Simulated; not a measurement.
## A computed series for W: response to strain

Consider W in the bcc (W type) structure (space group Im-3m, No. 229; a = 3.169 Å; relaxed with 0.1 eV smearing).

Strains are applied to the cell and any free atomic positions relax.

Computed with plane-wave PAW DFT at the r2SCAN level (unnamed code 500 eV), no SOC.

Candidates:
(a) isotropic strain +1.50 %
(b) isotropic strain +0.50 %
(c) isotropic strain +2.50 %

Notes on the quantities. energy relative to the base: free energy F.

Task: Estimate the energy of each relative to the relaxed, unstrained base, in meV/atom, and list them highest first.

Result: (c) isotropic strain +2.50 % (+83 meV/atom), (a) isotropic strain +1.50 % (+31 meV/atom), (b) isotropic strain +0.50 % (+3.5 meV/atom)

Stability against distortions was not tested. All final runs are without spin polarisation.
